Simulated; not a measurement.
Run on Li2ZrN2 (P3m1, 5 atoms in the cell): relaxation of the atoms.

Level of theory: LDA (PW92), default PAW files made with PBE (plane waves).

The change in words: one atom moved by 0.15 angstrom; relax: default → atoms; relax.f_tol: default → 0.005 eV/Å. Reference geometry:
```xyz
5
Lattice="3.2881 0.0000 0.0000 -1.6441 2.8476 0.0000 0.0000 0.0000 5.4501" Properties=species:S:1:pos:R:3 pbc="T T T"
Li     1.6441     0.9492     2.0905
Li     0.0000     1.8984     3.3596
Zr     0.0000     0.0000     0.0000
N      1.6441     0.9492     4.2342
N      0.0000     1.8984     1.2159
```

Reference input (self-consistent single point, DFT, LDA (PW92), plane waves, default PAW files made with PBE): basis.ecutwfc = 420 eV; kpoints.mp_grid.grid = 9 9 5; hamiltonian.xc = lda; hamiltonian.pseudopotentials = {kind: paw} (the program's default PAW files); scf.occupations.method = fermi_dirac; scf.occupations.width = 0.02 eV. This run's input differs from it in these lines:

```diff
@@ -7,3 +7,3 @@
   atoms:
-    - { symbol: Li, position: [0.666667, 0.333333, 0.383570] }
+    - { symbol: Li, position: [0.666667, 0.333333, 0.411092] }
     - { symbol: Li, position: [0.333333, 0.666667, 0.616430] }
@@ -21,2 +21,4 @@
   occupations: { method: fermi_dirac, width: 0.02 eV }
+relax:
+  f_tol: 0.005
 output:
```

Output, abridged:

```
   [... SCF lines of the steps left out ...]
relax step   1: F+E_penalty+E_count = -5234.88022250 eV  Δ(F+E_penalty+E_count) = +0.000e0 eV  max|allowed force component| = 1.075e0 eV/Å  Δτ_max = 0.0000 Å  (6 SCF iters, dr2 threshold 6.25e-7 eV, accepted)
relax step   2: F+E_penalty+E_count = -5234.93553667 eV  Δ(F+E_penalty+E_count) = -5.531e-2 eV  max|allowed force component| = 4.939e-1 eV/Å  Δτ_max = 0.0604 Å  (6 SCF iters, dr2 threshold 7.22e-5 eV, accepted)
relax step   3: F+E_penalty+E_count = -5234.97212235 eV  Δ(F+E_penalty+E_count) = -3.659e-2 eV  max|allowed force component| = 9.581e-2 eV/Å  Δτ_max = 0.0689 Å  (6 SCF iters, dr2 threshold 1.52e-5 eV, accepted)
relax step   4: F+E_penalty+E_count = -5234.96591695 eV  Δ(F+E_penalty+E_count) = +6.205e-3 eV  max|allowed force component| = 3.440e-1 eV/Å  Δτ_max = 0.0229 Å  (6 SCF iters, dr2 threshold 5.74e-7 eV, rejected (line search))
relax step   5: F+E_penalty+E_count = -5234.97315746 eV  Δ(F+E_penalty+E_count) = -1.035e-3 eV  max|allowed force component| = 4.810e-3 eV/Å  Δτ_max = 0.0095 Å  (6 SCF iters, dr2 threshold 1.00e-7 eV, accepted)
relax step   6: F+E_penalty+E_count = -5234.97315746 eV  Δ(F+E_penalty+E_count) = -4.547e-11 eV  max|allowed force component| = 4.814e-3 eV/Å  Δτ_max = 0.0000 Å  (6 SCF iters, accepted)
the relaxation is at rest under the 6 symmetry operations that the run kept from its start: a minimum is not shown …
Stability not checked: this state was not tested for a lower state beside it, because too few of the mixer's solves of this state at the end of the SCF gave a …
Free energy (F): -5234.973157 eV
Internal energy: -5234.973157 eV  (E = F + TS)
E sigma→0 (E₀):  -5234.973157 eV
Fermi energy:    10.047174 eV
--- Forces (eV/Å), atoms counted from 1 ---
  atom   1  Li     0.00000000     0.00000000     0.00240991
  atom   2  Li    -0.00000000     0.00000000     0.00480971
   [... lines left out ...]
    - { symbol: Li, position: [0.33333333333333337, 0.6666666666666665, 0.625167813759889] }
    - { symbol: Zr, position: [3.430817802860898e-26, -6.76861612026305e-19, 0.00551729869917201] }
    - { symbol: N, position: [0.6666666666666666, 0.3333333333333333, 0.7859464057376346] }
    - { symbol: N, position: [0.33333333333333337, 0.6666666666666665, 0.22527828029122968] }
```

The run converged.  The full log also holds: “iter 5 did not close the SCF: its close was put off for the readings that it lacked (scf_convergence_deferred on its scf_iter line)”. The full log also holds: “iter 5 did not close the SCF: its close was put off for the readings that it lacked (scf_convergence_deferred on its scf_iter line)”.

Summary of the result:
Free energy E − TS (on the zero of these files): -5234.9732 eV
Top of the valence band (on the code's own zero): 9.17 eV
Gap on the k-point mesh: 1.78 eV
Pressure: -7.54 GPa
Largest force (vector length): 0.005 eV/Å
Relaxation steps: 6

The starting cell comes from a database of computed structures (which also holds hypothetical and non-ambient phases and stackings), without a prior relaxation at this level. Its lattice was rescaled by up to half a per cent. For this run, on top of that: one atom moved by 0.15 angstrom. The relaxation keeps the symmetry of its start, so its end need not be a minimum. The program's pressure includes its estimate of the finite-basis (Pulay) stress.

Cost on one core of a shared machine: roughly 40 s.

Keys are those of the program.
